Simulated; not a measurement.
H2 on a Al slab with (110) faces (48 atoms a cell, 8 planes), at the in-plane lattice given, one in a cell of 70 Å², energies for each. Energies are against H2(g), without zero-point or thermal terms; each row is named by its start.

End structure from the start with H 4.2 Å from Al-Al-Al-Al:

```xyz
50
Lattice="8.1000 0.0000 0.0000 0.0000 8.5913 0.0000 0.0000 0.0000 31.0000" Properties=species:S:1:pos:R:3 pbc="T T T"
Al     2.0250     1.4319     8.0000
Al     6.0750     1.4319     8.0000
Al     2.0250     4.2957     8.0000
Al     6.0750     4.2957     8.0000
Al     2.0250     7.1595     8.0000
Al     6.0750     7.1595     8.0000
Al     0.0000     0.0000     9.4319
Al     4.0500     0.0000     9.4319
Al     0.0000     2.8638     9.4319
Al     4.0500     2.8638     9.4319
Al     0.0000     5.7276     9.4319
Al     4.0500     5.7276     9.4319
Al     2.0250     1.4319    10.8638
Al     6.0750     1.4319    10.8638
Al     2.0250     4.2957    10.8638
Al     6.0750     4.2957    10.8638
Al     2.0250     7.1595    10.8638
Al     6.0750     7.1595    10.8638
Al     0.0000    -0.0006    12.3090
Al     4.0501    -0.0006    12.3090
Al     0.0001     2.8635    12.3091
Al     4.0500     2.8635    12.3091
Al    -0.0003     5.7271    12.3091
Al     4.0500     5.7271    12.3091
Al     2.0249     1.4310    13.8034
Al     6.0750     1.4309    13.8035
Al     2.0247     4.2950    13.8038
Al     6.0747     4.2950    13.8039
Al     2.0249     7.1586    13.8035
Al     6.0748     7.1584    13.8036
Al    -0.0001    -0.0013    15.2307
Al     4.0498    -0.0013    15.2307
Al    -0.0005     2.8626    15.2302
Al     4.0496     2.8626    15.2305
Al    -0.0004     5.7265    15.2308
Al     4.0496     5.7264    15.2307
Al     2.0245     1.4306    16.7200
Al     6.0744     1.4301    16.7203
Al     2.0243     4.2945    16.7210
Al     6.0743     4.2940    16.7217
Al     2.0248     7.1584    16.7208
Al     6.0746     7.1578    16.7213
Al    -0.0006    -0.0013    18.0404
Al     4.0498    -0.0012    18.0401
Al    -0.0007     2.8617    18.0396
Al     4.0492     2.8619    18.0402
Al    -0.0001     5.7266    18.0401
Al     4.0491     5.7262    18.0399
H      2.0241     7.5367    21.5945
H      2.0242     6.7861    21.5956
```

The numbers are results of PBE (plane waves to 420 eV, PAW), not measurements.

Slab with H2: 50 atoms; k 4x4x1, smearing 0.1 eV, dipole-corrected; 18 atoms held, the rest relaxed; no symmetry held; no spin, no spin-orbit, no U, no dispersion correction.

Negative values mean binding.

| starting site | E_ads (eV) | height (Å) | nearest host atom (Å) | bonded to | Δ work function (eV) | lateral drift (Å) |
|---|---|---|---|---|---|---|
| H 4.2 Å from Al-Al-Al-Al | -0.01 | 3.55 | Al 4.22 | none within bonding distance | 0.00 | 0.0 |
| H 1.5 Å from Al, as 2 H | 0.21 | 1.65 | Al 1.60 | 1 Al (for the H atom measured) | 0.48 | 0.7 |
